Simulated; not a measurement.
Surface: Si(100) surface of dimers buckled in the p(2x2) pattern, one row of 4 dimers, 5 layers, bottom layer H-capped and fixed; cell 7.7 x 15.3 Å; about 6 Å thick over the host's atoms, 24 atoms held; the lower dihydride is canted and the layers over it are shifted sideways by a few tenths of an Å, alike in all states. Method: PBE-D3(BJ) (plane waves to 420 eV, PAW). k mesh 2 x 1 x 1. The slab states were run without spin polarisation. A thicker slab, a larger cell or a denser mesh can move such energies by a tenth of an eV or more. Each barrier is the saddle point's height over the relaxed start (climbing-image NEB, finished by a saddle search where needed); no vibrational corrections are included. The saddle order is not shown. The ends were relaxed from one prepared geometry each.

Step: CO2 binds by two atoms to two surface sites (intradimer).

Start:

```
atom    x (Å)   y (Å)   z (Å)
------  -----  ------  ------
Si(5)   1.066   6.526   6.426
Si(7)   4.685   6.292   6.397
Si(28)  1.552   8.320   7.924
Si(30)  3.804   8.324   7.188
Si(32)  1.062  10.116   6.420
Si(34)  4.685  10.354   6.425
C(a0)   4.065   7.281  10.476
O(a1)   4.836   7.854   9.798
O(a2)   3.307   6.715  11.158
```

End:

```
atom    x (Å)   y (Å)   z (Å)
------  -----  ------  ------
Si(5)   1.026   6.378   6.374
Si(7)   4.710   6.274   6.428
Si(28)  1.777   8.306   7.448
Si(30)  4.111   8.310   7.421
Si(32)  1.031  10.236   6.370
Si(34)  4.709  10.346   6.433
C(a0)   2.439   8.280   9.332
O(a1)   3.815   8.288   9.155
O(a2)   1.914   8.263  10.409
```

**Question.** Give the geometry at the top of the path.

**Answer.** 
```
atom    x (Å)  y (Å)  z (Å)
------  -----  -----  -----
Si(5)    1.06   6.51   6.42
Si(7)    4.70   6.29   6.40
Si(28)   1.60   8.32   7.86
Si(30)   3.89   8.32   7.25
Si(32)   1.06  10.13   6.41
Si(34)   4.69  10.35   6.40
C(a0)    3.50   8.21  10.07
O(a1)    4.44   8.26   9.31
O(a2)    2.88   8.16  11.06
```
It lies 0.21 eV over the start.

This adsorbed start lies 0.05 eV over the lowest one found with the same atoms.
